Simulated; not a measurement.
SnO$_{2}$ under load (space group P4_2/mnm), r2SCAN, rigid bands. Condition of this run: biaxial stress in the c plane of 4 GPa (compression positive) (the target of the relaxation). Band gap 1.81 eV, N_c = 2.44e18 cm⁻³ and N_v = 4.72e19 cm⁻³ at 300 K, conductivity masses along x (a = (4.71, 0.00, 0.00) Å; b = (0.00, 4.71, 0.00) Å; c = (0.00, 0.00, 3.24) Å) of 0.233 mₑ (electrons) and 1.48 mₑ (holes). Take k_BT = 0.02585 eV.

What thermal injection velocity √(2k_BT/πm) limits a ballistic channel along the direction named?

1.11e7 cm/s for electrons and 4.42e6 cm/s for holes, a ratio of √(m_h/m_e) = 2.52, for dilute carriers.

A film of it is 8 nm thick, with its normal along the direction named. Estimate the confinement energies in an infinite well.

ħ²π²/(2m t²) = 0.376 eV·nm²/(m/mₑ × t²) gives 25.2 meV for electrons and 3.97 meV for holes, so the gap would widen to about 1.84 eV. Finite barriers and nonparabolic bands lower this, and with several valleys or bands the heaviest mass along the normal sets the lowest level, not this average.

Find the intrinsic carrier density and the intrinsic Fermi level.

n_i = √(N_c N_v) exp(−E_g/2k_BT) = 1.07e19 × exp(−35.01) = 6.7e3 cm⁻³. The level lies (k_BT/2) ln(N_v/N_c) = 38 meV from mid-gap (positive towards the conduction band). Each 0.1 eV added to the gap lowers n_i by a factor of 6.9.

Rigid bands with the computed gap; masses take one relaxation time for all states. Spin-orbit coupling is left out; where it splits the top of the valence band, N_v and the p-type Seebeck coefficient come out somewhat high without it. Geometry: cell and atoms relaxed with PBEsol.
